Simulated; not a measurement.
# N interstitial (metastable TiSi2 (Cmcm) host)

Computed with PBE, PAW (plane waves to 420 eV). Details: 144-site cell; 3×3×4 shifted k-points; start: void with 5Si nearest; no Hubbard U; energies good to tenths of an eV; the relaxation kept the symmetry of the starting site; relaxed from one start, so a lower configuration may exist; flagged in the runs: a host that isn't quite at rest in this cell.

Neighbours after relaxation, in Å: of the N atom: Si 1.90, Si 1.90, Si 1.92, Si 1.92, Ti 1.96, Si 2.99.

Formation energies E_f are those of the neutral cell. Chemical conditions: Si-rich (Δμ(N) = -1.86 eV, bounded by beta Si3N4; only phases computed here count, gases as isolated molecules at 0 K); Ti-richest allowed (Δμ(N) = -2.03 eV, bounded by TiSi (Pnma), rock-salt TiN; only phases computed here count, gases as isolated molecules at 0 K). Reference phases: N: N2 molecule in a box.

The name describes the start; the neighbours show where the atoms ended.

```csv
charge,moment (μB),largest move off a lattice site (Å),"E_f, Si-rich (eV)","E_f, Ti-richest allowed (eV)"
0,not spin-polarised,0.36,4.20,4.38
```

Flagged in the runs: a host that isn't quite at rest in this cell.
